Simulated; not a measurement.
**WTe2 (model structure, started from the anatase type, I4₁/amd, No. 141, 6 atoms in the cell): properties by level of theory**

```csv
level (code),lattice constant a (Å),c axis length (Å)
PBE,5.221,14.092
PBEsol,5.155,13.892
PBE-D3(BJ),5.496,9.948
```

Caveats: under PBE-D3(BJ) the cell collapsed along c into a different, denser structure of the same space group, so that row doesn't describe the open anatase-like structure of the other two, and the difference is no measure of how dispersion shifts the lattice constants of one structure. The PBE-D3(BJ) run also warned that an interatomic distance lies near a switch of the dispersion term, which can move the relaxed cell. The program's density-functional and Hartree–Fock values are scalar-relativistic unless marked +SOC, with PAW data made under PBE.

Static lattice: no zero-point or thermal effects.

A model structure was made by putting elements into a prototype or built by hand; it is no filed structure, need not be a known phase, and can be a saddle point held by its symmetry.

The program is a quantum-chemistry and plane-wave code.
